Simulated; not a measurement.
Band offset of BaZrO3/SrHfO3 (001) on SrHfO3 by the potential line-up, from a (001) superlattice of 4 unit cells of BaZrO3 and 4 of SrHfO3 (both in the cubic perovskite type), in-plane lattice that of SrHfO3; the cell holds Ba4O24Zr4Sr4Hf4 (SrHfO3 held in this type, which need not be the stable form; untilted, as the cell's symmetry holds it, where a distortion can lie lower; ending in P4mm with a mean c/a of 1.01, so no longer cubic). Offsets are the edge of SrHfO3 less that of BaZrO3.

Levels used, each named beside its values: PBE (plane waves to 420 eV, PAW); HSE06 (plane waves to 420 eV, PAW). Geometries and values that name no level are of the first. Spin–orbit coupling is left out; PBE gaps are too small against experiment. Its k-point mesh 6×6×1, Fermi–Dirac width 0.01 eV. HSE06 ran on meshes of its own (4×4×1, 5×5×5); its edges and gaps are taken over the mesh and over extra points off it, mostly where PBE has its edges.

```tsv
quantity (eV)	BaZrO3	SrHfO3
valence edge over the bulk's mean potential (HSE06)	3.701	4.007
conduction edge over the same (HSE06)	8.351	9.317
```

In the superlattice the mean electrostatic potential energy in SrHfO3 lies -0.203 eV against that in BaZrO3 (PBE).

Problem. Work out the offsets and the type of alignment.

Solution. Valence: 4.007 − (3.701) + (-0.203) = +0.103 eV. Conduction: 9.317 − (8.351) + (-0.203) = +0.763 eV. The junction is type II (staggered).
